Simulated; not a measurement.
The reference is KF in the rock salt structure (space group Fm-3m, No. 225).

```yaml
crystal:
  lattice:
    - [0.00000, 2.65339, 2.65339]
    - [2.65339, 0.00000, 2.65339]
    - [2.65339, 2.65339, 0.00000]
  atoms:
    - { symbol: K, position: [0.00000, 0.00000, 0.00000] }
    - { symbol: F, position: [0.50000, 0.50000, 0.50000] }
```

Cartesian axes are those of the cell as printed.

Level of theory: PBEsol, without spin-orbit coupling.

Strains are applied to the cell and any free atomic positions relax; under biaxial strain the out-of-plane vector relaxes too.

One change was made to it. Results:

```csv
quantity,base,after
band gap,6.15 eV,5.98 eV
energy relative to the base (free energy F),0 meV/atom,+3.7 meV/atom
gap character,direct at Γ,direct at Γ
```

Problem. What was done to the base?
(A) biaxial strain +2.50 %, plane normal [111], relaxed out of plane
(B) biaxial strain −2.08 %, plane normal [111], relaxed out of plane
(C) biaxial strain +0.83 %, plane normal [111], relaxed out of plane

Solution. A, biaxial strain +2.50 %, plane normal [111], relaxed out of plane. For comparison, the band gap in the other runs: biaxial strain −2.08 %, plane normal [111], relaxed out of plane gives 6.25 eV; biaxial strain +0.83 %, plane normal [111], relaxed out of plane gives 6.10 eV.

No phonon test of stability was made. Labels are those of the standard path for the cell's own space group.
